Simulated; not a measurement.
**Variants of one calculation on Zr₃N₄ (I-43d, 14 atoms in the cell)**

```yaml
crystal:
  lattice:
    - [-3.33948, 3.33948, 3.33948]
    - [3.33948, -3.33948, 3.33948]
    - [3.33948, 3.33948, -3.33948]
  atoms:
    - { symbol: Zr, position: [0.87500, 0.12500, 0.75000] }
    - { symbol: Zr, position: [0.62500, 0.37500, 0.25000] }
    - { symbol: Zr, position: [0.75000, 0.87500, 0.12500] }
    - { symbol: Zr, position: [0.25000, 0.62500, 0.37500] }
    - { symbol: Zr, position: [0.12500, 0.75000, 0.87500] }
    - { symbol: Zr, position: [0.37500, 0.25000, 0.62500] }
    - { symbol: N, position: [0.63032, 0.63032, 0.63032] }
    - { symbol: N, position: [0.36968, 0.50000, 0.00000] }
    - { symbol: N, position: [0.50000, 0.00000, 0.86968] }
    - { symbol: N, position: [0.00000, 0.36968, 0.50000] }
    - { symbol: N, position: [0.86968, 0.50000, 0.00000] }
    - { symbol: N, position: [0.13032, 0.13032, 0.13032] }
    - { symbol: N, position: [0.00000, 0.86968, 0.50000] }
    - { symbol: N, position: [0.50000, 0.00000, 0.36968] }
```

Base run A: PBE0, PAW files made with PBE, self-consistent single point.

Its settings: basis.ecutwfc = 420 eV; kpoints.mp_grid.grid = 3 3 3; hamiltonian.xc = pbe0; hamiltonian.pseudopotentials = {kind: paw} (the program's default PAW files); scf.occupations.method = gaussian; scf.occupations.width = 0.02 eV.

The starting cell comes from a database of computed structures (which also holds hypothetical and non-ambient phases and stackings), without a prior relaxation at this level. Its lattice was rescaled by a random factor within 2.5 % of one. In the base run, with a pressure of about 9 GPa the cell is away from its equilibrium volume at this level. The program's pressure includes its estimate of the finite-basis (Pulay) stress.

ΔF is the free energy per atom less that of run A. A dash stands where there is no value to compare (another energy zero or no entropy term, no result, no spin, no clean gap, or a mesh too coarse for one). Total energies depend on the potentials, the functional and any Hubbard or dispersion term, so they are compared only between runs that share all of them.

Runs:
- B: hamiltonian.xc: pbe0 → pbe [PBE]
- C: hamiltonian.xc: pbe0 → hse06 [HSE06]
- D: scf.convergence.dr2_threshold: default (1e-07 eV) → 1e-12 eV
- E: scf.mixing.preconditioner: default (the program chose none) → none
- F: scf.exx.singularity: default → wigner_seitz
- G: scf.mixing.algorithm: default (the program chose MSR1) → broyden; scf.mixing.beta: default → 0.7

```json
[
 {"run": "A", "ΔF (meV/atom)": "0.00", "pressure (GPa)": "8.64", "largest force (eV/Å)": "0.224", "gap on the mesh (eV)": "2.239"},
 {"run": "B", "ΔF (meV/atom)": "–", "pressure (GPa)": "14.41", "largest force (eV/Å)": "0.382", "gap on the mesh (eV)": "0.648"},
 {"run": "C", "ΔF (meV/atom)": "–", "pressure (GPa)": "8.41", "largest force (eV/Å)": "0.227", "gap on the mesh (eV)": "1.538"},
 {"run": "D", "ΔF (meV/atom)": "0.00", "pressure (GPa)": "8.64", "largest force (eV/Å)": "0.224", "gap on the mesh (eV)": "2.239"},
 {"run": "E", "ΔF (meV/atom)": "0.00", "pressure (GPa)": "8.64", "largest force (eV/Å)": "0.224", "gap on the mesh (eV)": "2.239"},
 {"run": "F", "ΔF (meV/atom)": "–", "pressure (GPa)": "8.64", "largest force (eV/Å)": "0.224", "gap on the mesh (eV)": "2.239"},
 {"run": "G", "ΔF (meV/atom)": "0.00", "pressure (GPa)": "8.64", "largest force (eV/Å)": "0.224", "gap on the mesh (eV)": "2.239"}
]
```

Run C against A: The pressure goes from 8.64 to 8.41 GPa, the largest force moves little (0.224 to 0.227 eV/Å) and the gap on the mesh goes from 2.239 to 1.538 eV.

Run E against A: The free energy hardly moves (within 1 meV/atom), the pressure stays at 8.64 GPa, the largest force stays at 0.224 eV/Å and the gap on the mesh stays at 2.239 eV.

Keys are those of the program.
